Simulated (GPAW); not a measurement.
Worked example: self-consistent single point of GaSe (P6_3/mmc, 8 atoms in the cell) in GPAW.

Method of the run: LDA (Perdew-Wang 92), GPAW PAW datasets LDA (gpaw-data 1.0.1) (plane waves; GPAW 25.7.0).

```
GaSe
1.0
    3.79294     0.00000     0.00000
   -1.89647     3.28478     0.00000
    0.00000     0.00000    16.61485
Ga Se
4 4
Direct
  0.33333   0.66667   0.17614
  0.66667   0.33333   0.82386
  0.66667   0.33333   0.67614
  0.33333   0.66667   0.32386
  0.33333   0.66667   0.60613
  0.66667   0.33333   0.39387
  0.66667   0.33333   0.10613
  0.33333   0.66667   0.89387
```

Reference input (self-consistent single point, DFT PBE, plane waves, GPAW PAW datasets PBE (gpaw-data 1.0.1)): mode = pw; ecut = 550 eV; xc = PBE; kpts = 5 5 1; mesh shift (steps) = 0 0 0; occupations.name = fermi-dirac; occupations.width = 0 eV; nbands = -8; convergence.density = 1e-05 e/electron; convergence.energy = 1e-05 eV/electron; convergence.bands = -6; symmetry.symmorphic = false. This run's input differs from it in these lines:

```diff
@@ -19,3 +19,3 @@
 calc = GPAW(mode={'name': 'pw', 'ecut': 550},
-            xc='PBE',
+            xc='LDA',
             kpts=(5, 5, 1),
```

Its files differ too (potentials: GPAW PAW datasets LDA (gpaw-data 1.0.1)).

Output, abridged:

```
     iter     time        total  log10-change:
                         energy   eigst   dens
iter:   1 --:--:--   -35.614602   -0.33
iter:   2 --:--:--   -35.563656   -1.76  -0.96
iter:   3 --:--:--   -35.253363   -1.90  -0.98
iter:   4 --:--:--   -35.244804   -2.48  -1.32
iter:   5 --:--:--   -35.235759   -2.03  -1.51
   [... 2 lines left out ...]
iter:   8 --:--:--   -35.182528   -3.59  -2.34
iter:   9 --:--:--   -35.181470   -3.84  -2.51
iter:  10 --:--:--   -35.180869   -4.75  -2.65
iter:  11 --:--:--   -35.180871   -5.60  -3.43
iter:  12 --:--:--   -35.180869c  -6.60  -3.44
iter:  13 --:--:--   -35.180875c  -6.31  -3.48
iter:  14 --:--:--   -35.180881c  -5.68  -3.50
iter:  15 --:--:--   -35.180874c  -7.45c -3.39
iter:  16 --:--:--   -35.180863c  -6.08  -3.47
iter:  17 --:--:--   -35.180862c  -7.58c -3.85
iter:  18 --:--:--   -35.180862c  -7.71c -3.94
iter:  19 --:--:--   -35.180861c  -7.88c -4.06
iter:  20 --:--:--   -35.180862c  -7.41c -4.12
iter:  21 --:--:--   -35.180861c  -7.31  -4.13
iter:  22 --:--:--   -35.180861c  -8.13c -4.32
iter:  23 --:--:--   -35.180861c  -8.60c -4.47
iter:  24 --:--:--   -35.180861c  -8.79c -4.62
iter:  25 --:--:--   -35.180861c  -9.10c -4.82
iter:  26 --:--:--   -35.180861c  -9.57c -5.05c
Converged after 26 iterations.

Dipole moment: (0.000000, -0.000000, 0.000000) |e|*Ang

Energy contributions relative to reference atoms: (reference = -475300.918973)

Kinetic:        +73.324901
Potential:      -67.380425
External:        +0.000000
XC:             -41.212559
Entropy (-ST):   +0.000000
Local:           +0.087222
SIC:             +0.000000
--------------------------
Free energy:    -35.180861
Extrapolated:   -35.180861

Showing only first 2 kpts
 Kpt  Band  Eigenvalues  Occupancy
  0    16      2.59346    2.00000
  0    17      3.70468    2.00000
  0    18      4.46450    0.00000
  0    19      5.32418    0.00000

  1    16      2.76108    2.00000
  1    17      3.36360    2.00000
  1    18      5.91883    0.00000
  1    19      5.94840    0.00000

Fermi level: 4.08459

Gap: 0.760 eV
Transition (v -> c):
   [... lines left out ...]
  2 Ga    0.00000   -0.00000    0.03939
  3 Ga    0.00000    0.00000   -0.03939
  4 Se    0.00000    0.00000    0.17450
  5 Se    0.00000   -0.00000   -0.17450
  6 Se    0.00000   -0.00000    0.17450
  7 Se    0.00000    0.00000   -0.17450

Stress tensor:
     0.016391     0.000000     0.000000
    -0.000000     0.016391    -0.000000
     0.000000    -0.000000     0.014464
Stress (GPa, Voigt): [ 2.626   2.626   2.3174 -0.      0.      0.    ]
```

The run converged in 26 iterations. GPAW prints stress with tension positive. Against the reference run the pressure goes from 1.80 to -2.52 GPa, the largest force goes from 0.182 to 0.174 eV/Å and the gap on the mesh goes from 0.994 to 0.760 eV.

The starting cell comes from a database of computed structures (which also holds hypothetical and non-ambient phases and stackings), without a prior relaxation at this level. Its lattice was rescaled by a random factor within 2.5 % of one.

Cost on one core of a shared machine: roughly 40 s.
